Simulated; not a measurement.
Input:

End structure of a constructed model of the (0001) surface of hcp Ru, a pseudomorphic layer of Ga in the other hollow (bottom of the slab: a bare face, its two planes held):

```xyz
7
Lattice="2.7214 0.0000 0.0000 -1.3607 2.3568 0.0000 0.0000 0.0000 29.5000" Properties=species:S:1:pos:R:3 pbc="T T T"
Ru     1.3607     0.7856     8.2249
Ru     0.0000     1.5712    10.3714
Ru     1.3607     0.7856    12.5069
Ru     0.0000     1.5712    14.6766
Ru     1.3607     0.7856    16.8067
Ru     0.0000     1.5712    18.9257
Ga     0.0000     0.0000    21.1846
```

Slab: 7 atoms, 13.1 Å thick at the start with caps and adatoms (thin: gaps and levels are the slab's own); k 16x16x1, smearing 0.1 eV, dipole-corrected; 2 atoms held, the rest relaxed; start symmetry kept, larger cells not searched; no spin, no spin-orbit, no U. In PBE it is, or lies within 0.01 eV a 1x1 cell of, the lowest of the 2 structures of its composition computed so far; subsurface sites and larger cells were not tried.

Predict the work function of the top face from PBE.

4.41 eV
